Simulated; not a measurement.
Start of a relaxation of goldene on goldene:

```xyz
14
Lattice="7.2203 0.0000 0.0000 -3.6102 6.2530 0.0000 0.0000 0.0000 21.5000" Properties=species:S:1:pos:R:3 pbc="T T T"
Au     0.0000     0.0000     9.0000
Au    -0.5157     2.6799     9.0000
Au    -1.0315     5.3597     9.0000
Au     2.0630     1.7866     9.0000
Au     1.5472     4.4664     9.0000
Au     4.6417     0.8933     9.0000
Au     4.1259     3.5731     9.0000
Au    -1.5472     4.4664    12.5000
Au     0.0000     0.0000    12.5000
Au     0.5157     2.6799    12.5000
Au     1.0315     5.3597    12.5000
Au     2.5787     0.8933    12.5000
Au     3.0944     3.5731    12.5000
Au     5.1574     1.7866    12.5000
```

Calculation: PBE+D3(BJ) (plane waves to 420 eV, PAW). No spin–orbit coupling. Its k-point mesh 6×6×1, Fermi–Dirac width 0.05 eV. A dipole correction is on.

Held fixed: the whole cell; free forces relaxed under 0.012 eV/Å.

Problem. What does it relax into, and how much energy is released?

Solution. The energy falls by 0.605 eV, and the end has space group P622, which the start had and the run cannot lower; the largest move of an atom within the cell is 0.300 Å (Au6).

```xyz
14
Lattice="7.2203 0.0000 0.0000 -3.6102 6.2530 0.0000 0.0000 0.0000 21.5000" Properties=species:S:1:pos:R:3 pbc="T T T"
Au     0.0000     0.0000     9.2151
Au    -0.5190     2.6784     9.2999
Au    -1.0311     5.3633     9.2999
Au     2.0600     1.7887     9.2999
Au     1.5501     4.4643     9.2999
Au     4.6413     0.8897     9.2999
Au     4.1292     3.5746     9.2999
Au    -1.5501     4.4643    12.2004
Au     0.0000     0.0000    12.2832
Au     0.5191     2.6784    12.2004
Au     1.0311     5.3633    12.2004
Au     2.5791     0.8897    12.2004
Au     3.0911     3.5746    12.2004
Au     5.1603     1.7887    12.2004
```
